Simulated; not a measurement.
The reference is Ge$_{2}$Sb$_{2}$Te$_{5}$ (space group P-3m1, No. 164; a = 4.2671 Å, c = 17.6209 Å).

Perturbation: cell and atoms relaxed at a pressure of 2.1 GPa.

Computed with r2SCAN, without spin-orbit coupling, earlier PAW set.

Base, band edges from the VBM (valence, conduction): K -0.64, 1.11; H -0.95, 1.66; M -0.64, 0.81; L -0.50, 0.73; A -0.12, 0.64; Γ 0.00, 0.56 eV.

Give the band edges at the high-symmetry points of the new zone, measured from its valence-band maximum.


```json
[
 {"point": "Γ", "valence edge (eV)": "0.00", "conduction edge (eV)": "0.15"},
 {"point": "M", "valence edge (eV)": "-0.89", "conduction edge (eV)": "0.37"},
 {"point": "K", "valence edge (eV)": "-0.87", "conduction edge (eV)": "0.69"},
 {"point": "A", "valence edge (eV)": "-0.13", "conduction edge (eV)": "0.32"},
 {"point": "L", "valence edge (eV)": "-0.66", "conduction edge (eV)": "0.40"},
 {"point": "H", "valence edge (eV)": "-1.44", "conduction edge (eV)": "1.50"}
]
```

The gap is 0.15 eV, direct at Γ.

With Sb and Te present, leaving out spin-orbit coupling can change the band edges. Load acts through the strain it causes; cell and atoms are relaxed under it. Stability against distortions was not tested. A zero or small gap of Ge2Sb2Te5 under pressure 2.1 GPa can be the functional's error rather than a property of the material.
